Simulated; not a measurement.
Substrate model: C(100) 2x1 dimer surface, 2 rows of 3 dimers, 6 layers, bottom layer H-capped and fixed; cell 10.1 x 7.5 Å; H adsorbed with H on the dimer's other atom; about 4 Å thick over the host's atoms, 24 atoms held. Method: PBE-D3(BJ) (plane waves to 420 eV, PAW). Sampling: 1x2x1 k points. The slab states were run without spin polarisation. A thicker slab, a larger cell or a denser mesh can move such energies by a tenth of an eV or more. No zero-point or entropy terms are included. Each state was relaxed from one prepared geometry.

End state of this step: two adsorbed atoms pair up and leave as H2 (intradimer). Atoms near the product:

```
atom   x (Å)  y (Å)   z (Å)
-----  -----  -----  ------
C(56)  6.222  3.144   6.277
C(57)  7.610  3.144   6.277
H(84)  6.499  3.144  10.118
H(85)  6.586  3.144   9.371
```

Problem. What energy does it take to move H2 into the gas, one a cell, with the surface relaxed behind it, and what are its closest contacts before it leaves?

Solution. 0.04 eV. Its closest contacts to the rest of the cell: H(85)...C(56) 3.12 Å, H(85)...C(57) 3.26 Å, H(84)...C(56) 3.85 Å.
